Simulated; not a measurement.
A periodic model of amorphous Ba$_{12}$Ti$_{12}$O$_{36}$:

```xyz
60
Lattice="9.9913 0.0000 0.0000 0.0000 9.9913 0.0000 0.0000 0.0000 9.9913" Properties=species:S:1:pos:R:3 pbc="T T T"
Ba     0.4156     6.7628     9.7405
Ba     7.7589     9.7363     7.7389
Ba     2.8814     3.3995     2.1523
Ba     4.4060     9.1364     2.4237
Ba     7.8154     4.0949     7.6494
Ba     2.4983     4.5456     6.5819
Ba     7.2300     2.2200     1.0810
Ba     7.7306     7.4385     4.3246
Ba     4.7611     7.0236     9.3661
Ba     5.5902     4.6297     4.4577
Ba     0.3220     9.5343     2.8596
Ba     1.3312     0.7354     8.6445
Ti     4.9210     1.9964     6.6328
Ti     1.5615     6.3347     3.3717
Ti     2.5820     1.3897     4.8866
Ti     4.6856     3.5494     9.1117
Ti     7.4411     5.8715     0.9633
Ti     1.1116     7.7380     6.4467
Ti     8.9742     4.0743     3.6307
Ti     6.8841     0.7220     4.2228
Ti     4.6977     8.5151     6.2113
Ti     4.7102     0.6268     9.3491
Ti     9.7352     1.5022     5.5123
Ti     7.6747     8.7193     0.9671
O      5.9552     6.8561     1.7897
O      5.8934     1.7299     3.1380
O      5.8365     9.2300     4.7209
O      8.5811     0.0021     5.1729
O      8.8566     2.2215     3.7673
O      9.3701     1.9372     7.2156
O      3.0712     5.5356     3.9179
O      6.5523     1.8104     5.7924
O      0.6137     7.4466     4.5739
O      2.5275     1.0061     3.1155
O      7.5886     4.5287     2.5159
O      0.3075     8.6761     7.7640
O      3.8769     2.8276     5.1574
O      6.0763     9.7372     0.3804
O      1.9320     7.4415     2.0167
O      4.5396     2.2104     0.5285
O      3.8833     0.4210     5.8239
O      9.0222     9.7585     0.3272
O      3.3237     9.6116     9.9258
O      5.6394     6.9701     6.0693
O      5.1931     9.1964     7.8156
O      8.3282     4.8106     5.1133
O      6.0173     4.6170     9.8494
O      8.7038     4.9089     9.9608
O      0.5517     4.8274     2.8491
O      1.1947     2.7399     5.1087
O      0.6775     6.1553     7.1339
O      6.1175     1.8459     8.4201
O      1.1728     0.2563     5.5540
O      3.6027     1.8365     8.0949
O      3.2161     4.5707     9.3870
O      7.3911     7.3706     9.5615
O      8.6621     7.2017     1.7831
O      7.5683     9.5826     2.6777
O      5.0636     3.9110     7.2022
O      2.9636     7.7516     6.5623
```

These are PBE, scalar-relativistic without spin-orbit coupling (plane waves to 420 eV, PAW) values and carry that method's errors.

Preparation: random packing, a CHGNet melt and quench, and a DFT relaxation. O atoms were pushed apart under 1.9 Å during the dynamics, to hinder bonds among them. The hot cell started wider than the set density and was brought back towards it in steps. It is the lowest in DFT energy of 2 quenches. It is a model cell: composition and starting density were chosen by hand, and all elements were melted together. No dispersion term was used. Its density started from a set value of 4.93 and ended at 4.66 g/cm³. Cooling (nominally 280 K/ps over its main leg) ran many orders faster than in experiment, which tends to leave more defects and strain. Values belong to this one cell and scatter from quench to quench. The volume was free in the relaxation, at fixed shape. Stress components on the final sampling reach 1.5 GPa.

Cut-offs for bonds: Ba-Ba 4.73 Å, Ba-Ti 3.93 Å, Ba-O 3.72 Å, Ti-Ti 3.12 Å, Ti-O 2.42 Å, O-O 1.58 Å. Two cations that share two anions don't count as bonded, nor two that share one unless they lie closer than Ba-Ba 4.60 Å, Ba-Ti 3.82 Å, Ti-Ti 3.04 Å.

Give the coordination numbers, mean bond lengths and angles.


The mean coordination of Ba by anions is 8.75 (1 with 6, 3 with 8, 5 with 9, 3 with 10); 8 close contacts or bonds to cations besides and the mean coordination of Ti by anions is 5.08 (3 with 4, 5 with 5, 4 with 6); 2 close contacts or bonds to cations besides. The mean coordination of O comes out as 4.61 (18 with 4, 14 with 5, 4 with 6). The mean Ba-O bond is 2.932 Å (spread 0.295 Å, 105 counted) and the mean Ti-O bond comes out as 1.946 Å (spread 0.122 Å, 61 counted). The mean Ba-Ba close contact is 4.572 Å (spread 0.072 Å, 3 counted) and the mean Ba-Ti close contact is 3.754 Å (spread 0.038 Å, 2 counted). The bond angle at Ba is mean 96.7°, spread 33.9° and the bond angle at Ti comes out as mean 105.2°, spread 27.8°. The bond angle at O is mean 106.7°, spread 27.3°.

List the pairs of like atoms that count as bonded by the rules above.

Ba3-Ba12 (4.66 Å), Ba5-Ba9 (4.57 Å), Ba6-Ba12 (4.49 Å).
